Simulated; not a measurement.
This concerns the adsorption energy of NH3 on slab B, per molecule. Reaction: cell B + NH3 (gas) → cell A. The sign is products less reactants.

Cell A: a slab of Al2O3 (corundum, R-3c) cut along (0001), 84 atoms, hexagonal cell of 9.62 Å (80.1 Å²), symmetry P3, 9.4 Å thick under 17 Å of vacuum, in-plane vectors held at the crystal's; planes from bottom to top: Al4O12 | Al8 | O12 | Al8 | O12 | Al8 | Al4O12 | H3N, its two faces unlike (dipole correction applied); added, foreign or displaced atoms, above the top plane and within the planes: four times Al bound to 3 O at 1.70 Å; three times Al bound to 3 O at 1.71 Å; NH3 bound through N to 1 Al at 2.00 Å; against B it holds NH3 more, on a cell with eight atoms a plane; spin state with PBE: run without spin, k-point mesh 3×3×1.
```
CELL_PARAMETERS angstrom
      9.61738     0.00000     0.00000
     -4.80869     8.32889     0.00000
      0.00000     0.00000    26.72354
ATOMIC_POSITIONS crystal
  Al 0.16493 0.33028 0.54518
  Al 0.00000 0.00000 0.59323
  Al 0.00000 0.00000 0.36516
  Al 0.16654 0.33300 0.32879
  Al 0.33319 0.16668 0.37525
  Al 0.16518 0.33264 0.44717
  Al 0.33043 0.16490 0.53462
  Al 0.00000 0.00000 0.46376
  O  0.17663 0.17115 0.57674
  O  0.32524 0.00520 0.57791
  O  0.49381 0.31991 0.57731
  O  0.48721 0.15923 0.33189
  O  0.34109 0.32818 0.33195
  O  0.17166 0.01286 0.33225
  O  0.32392 0.33543 0.49664
  O  0.16353 0.48930 0.49682
  O  0.01226 0.17953 0.49543
  O  0.34454 0.99870 0.41284
  O  0.00130 0.34584 0.41284
  O  0.15558 0.15674 0.41321
  Al 0.16536 0.83507 0.54518
  Al 0.00057 0.50039 0.57508
  Al 0.99994 0.49987 0.36411
  Al 0.16646 0.83346 0.32879
  Al 0.33333 0.66667 0.37517
  Al 0.16746 0.83482 0.44717
  Al 0.33333 0.66667 0.53474
  Al 0.00008 0.50078 0.46164
  O  0.17975 0.67583 0.57727
  O  0.32417 0.50392 0.57727
  O  0.49608 0.82025 0.57727
  O  0.48726 0.65926 0.33194
  O  0.34074 0.82800 0.33194
  O  0.17200 0.51274 0.33194
  O  0.32578 0.83647 0.49682
  O  0.16727 0.98774 0.49543
  O  0.01151 0.67608 0.49664
  O  0.34269 0.49819 0.41314
  O  0.00116 0.84442 0.41321
  O  0.15550 0.65731 0.41314
  Al 0.66667 0.33333 0.54556
  Al 0.49982 0.99943 0.57508
  Al 0.49993 0.00006 0.36411
  Al 0.66667 0.33333 0.32835
  Al 0.83332 0.16651 0.37525
  Al 0.66667 0.33333 0.44743
  Al 0.83510 0.16553 0.53462
  Al 0.50070 0.99992 0.46164
  O  0.68009 0.17390 0.57731
  O  0.82885 0.00548 0.57674
  O  0.99480 0.32004 0.57791
  O  0.98714 0.15880 0.33225
  O  0.84077 0.32799 0.33189
  O  0.67182 0.01291 0.33195
  O  0.82480 0.33648 0.49679
  O  0.66352 0.48832 0.49679
  O  0.51168 0.17520 0.49679
  O  0.84326 0.99884 0.41321
  O  0.50129 0.34449 0.41321
  O  0.65551 0.15680 0.41321
  Al 0.66972 0.83464 0.54518
  Al 0.49961 0.50018 0.57508
  Al 0.50013 0.50007 0.36411
  Al 0.66700 0.83354 0.32879
  Al 0.83349 0.66681 0.37525
  Al 0.66736 0.83254 0.44717
  Al 0.83447 0.66957 0.53462
  Al 0.49922 0.49930 0.46164
  O  0.67996 0.67476 0.57791
  O  0.82610 0.50619 0.57731
  O  0.99452 0.82337 0.57674
  O  0.98709 0.65891 0.33195
  O  0.84120 0.82834 0.33225
  O  0.67201 0.51279 0.33189
  O  0.82047 0.83273 0.49543
  O  0.66457 0.98849 0.49664
  O  0.51070 0.67422 0.49682
  O  0.84320 0.49871 0.41321
  O  0.50181 0.84450 0.41314
  O  0.65416 0.65546 0.41284
  N  0.00000 0.00000 0.66805
  H  0.10981 0.02517 0.68146
  H  0.97483 0.08464 0.68146
  H  0.91536 0.89019 0.68146
```

Cell B: a slab of Al2O3 (corundum, R-3c) cut along (0001), 80 atoms, hexagonal cell of 9.62 Å (80.1 Å²), symmetry P-3, 6.7 Å thick under 18 Å of vacuum, in-plane vectors held at the crystal's; planes from bottom to top: Al4O12 | Al8 | O12 | Al8 | O12 | Al8 | Al4O12; added, foreign or displaced atoms, within the planes: eight times Al bound to 3 O at 1.70 Å; spin state with PBE: run without spin, k-point mesh 3×3×1.
```
CELL_PARAMETERS angstrom
      9.61738     0.00000     0.00000
     -4.80869     8.32889     0.00000
      0.00000     0.00000    24.25153
ATOMIC_POSITIONS crystal
  Al 0.16667 0.33333 0.59941
  Al 0.00000 0.00000 0.63899
  Al 0.00000 0.00000 0.40059
  Al 0.16667 0.33333 0.36101
  Al 0.33333 0.16667 0.41235
  Al 0.16667 0.33333 0.49150
  Al 0.33333 0.16667 0.58765
  Al 0.00000 0.00000 0.50850
  O  0.17944 0.17428 0.63520
  O  0.32572 0.00516 0.63520
  O  0.49484 0.32056 0.63520
  O  0.48723 0.15906 0.36480
  O  0.34094 0.32817 0.36480
  O  0.17183 0.01277 0.36480
  O  0.32313 0.33465 0.54585
  O  0.16535 0.48848 0.54585
  O  0.01152 0.17687 0.54585
  O  0.34354 0.99869 0.45415
  O  0.00131 0.34485 0.45415
  O  0.15515 0.15646 0.45415
  Al 0.16667 0.83333 0.59941
  Al 0.00000 0.50000 0.63899
  Al 0.00000 0.50000 0.40059
  Al 0.16667 0.83333 0.36101
  Al 0.33333 0.66667 0.41235
  Al 0.16667 0.83333 0.49150
  Al 0.33333 0.66667 0.58765
  Al 0.00000 0.50000 0.50850
  O  0.17944 0.67428 0.63520
  O  0.32572 0.50516 0.63520
  O  0.49484 0.82056 0.63520
  O  0.48723 0.65906 0.36480
  O  0.34094 0.82817 0.36480
  O  0.17183 0.51277 0.36480
  O  0.32313 0.83465 0.54585
  O  0.16535 0.98848 0.54585
  O  0.01152 0.67687 0.54585
  O  0.34354 0.49869 0.45415
  O  0.00131 0.84485 0.45415
  O  0.15515 0.65646 0.45415
  Al 0.66667 0.33333 0.59941
  Al 0.50000 0.00000 0.63899
  Al 0.50000 0.00000 0.40059
  Al 0.66667 0.33333 0.36101
  Al 0.83333 0.16667 0.41235
  Al 0.66667 0.33333 0.49150
  Al 0.83333 0.16667 0.58765
  Al 0.50000 0.00000 0.50850
  O  0.67944 0.17428 0.63520
  O  0.82572 0.00516 0.63520
  O  0.99484 0.32056 0.63520
  O  0.98723 0.15906 0.36480
  O  0.84094 0.32817 0.36480
  O  0.67183 0.01277 0.36480
  O  0.82313 0.33465 0.54585
  O  0.66535 0.48848 0.54585
  O  0.51152 0.17687 0.54585
  O  0.84354 0.99869 0.45415
  O  0.50131 0.34485 0.45415
  O  0.65515 0.15646 0.45415
  Al 0.66667 0.83333 0.59941
  Al 0.50000 0.50000 0.63899
  Al 0.50000 0.50000 0.40059
  Al 0.66667 0.83333 0.36101
  Al 0.83333 0.66667 0.41235
  Al 0.66667 0.83333 0.49150
  Al 0.83333 0.66667 0.58765
  Al 0.50000 0.50000 0.50850
  O  0.67944 0.67428 0.63520
  O  0.82572 0.50516 0.63520
  O  0.99484 0.82056 0.63520
  O  0.98723 0.65906 0.36480
  O  0.84094 0.82817 0.36480
  O  0.67183 0.51277 0.36480
  O  0.82313 0.83465 0.54585
  O  0.66535 0.98848 0.54585
  O  0.51152 0.67687 0.54585
  O  0.84354 0.49869 0.45415
  O  0.50131 0.84485 0.45415
  O  0.65515 0.65646 0.45415
```

Reference: an isolated NH3 molecule (singlet) in a box of 13 × 12 × 12 Å.

All numbers come from an electronic-structure code, plane waves with PAW, the program's default PAW set, cutoff 420 eV, 500 eV for r2SCAN. The structures are at rest with PBE, within the held lattices; other levels are single points on them. HSE06 runs on coarser k-point meshes, mended by the PBE difference between the two meshes. Neutral cells; Fermi-Dirac smearing of at most 0.05 eV in the solids, energies taken to zero width. The lattices are those relaxed with PBE, so at other levels the solids can be strained, which adds to the spread. Larger cells are relaxed from a start prepared with the learned potential CHGNet, on a coarser mesh till forces fall under 0.03 eV/Å, which some starts already meet. A dispersion term (D3(BJ), or D4 for r2SCAN) was computed beside these levels and is taken off wherever the name lacks it. Nuclei at rest; no vibrational terms. The structures are the rest points that the relaxations reached, not proven lowest. Values are for these cell sizes. Cell A has symmetry P3 and got no random move, so less symmetric positions, which may lie lower, weren't tried. Cell B has symmetry P-3 and got no random move, so less symmetric positions, which may lie lower, weren't tried.

**Question.** Give the value at the level HSE06.

**Answer.** -1.62 eV, for cell B + NH3 (gas) → cell A.

**Question.** What do the other levels give, and how wide is the spread?

**Answer.** 
```json
[
 {"Method": "PBE", "value (eV)": "-1.52", "less HSE06": "0.10"},
 {"Method": "r2SCAN", "value (eV)": "-1.70", "less HSE06": "-0.08"}
]
```

The levels span 0.18 eV, from r2SCAN (-1.70) to PBE (-1.52).
